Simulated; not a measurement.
# Competing hops of interstitial As in silicon with all lengths changed by -1 %, charge state +1

Defect: interstitial As in silicon with all lengths changed by -1 %, charge state +1. Computed with PBE, PAW (plane waves to 420 eV).

Cell of 64 host sites held at the strained lattice (strain from the relaxed PBE one, atoms relaxed); a 2×2×2 k-point mesh shifted by half a step; Fermi-Dirac width 0.01 eV, spin-restricted; finite-size errors left in. Energies are static. The charge state is imposed; whether it is stable for some Fermi level was not computed. Sites that were not tried may lie lower.

Barriers: single points on a 3×3×3 k-point mesh shifted by half a step at the bands' geometries.

```
Route                                       Start site over the lowest site run (eV)  Hop (Å)  Forward barrier (eV)  Backward barrier (eV)                             Neighbours at the start                          Neighbours at the saddle  Saddle order  Forward, on the band's own sampling (eV)
------------------------------------------  ----------------------------------------  -------  --------------------  ---------------------  --------------------------------------------------  ------------------------------------------------  ------------  ----------------------------------------
a concerted move, in which Si travels most                                      0.12     1.50                  0.16                   0.28  As at 2.43; Si at 2.32, Si at 2.33, 2 Si at 2.55 Å  As at 2.27; Si at 2.27, Si at 2.31, Si at 2.61 Å   not checked                                      0.16
```

Paths come from climbing-image nudged elastic band runs.   A further band (a direct jump of one As atom, 1.90 Å) gave 0.62 eV forward on its own sampling, 0.79 eV above the lowest site run; on the 3×3×3 mesh its forward barrier is 0.66 eV. The order of its saddle was not checked.
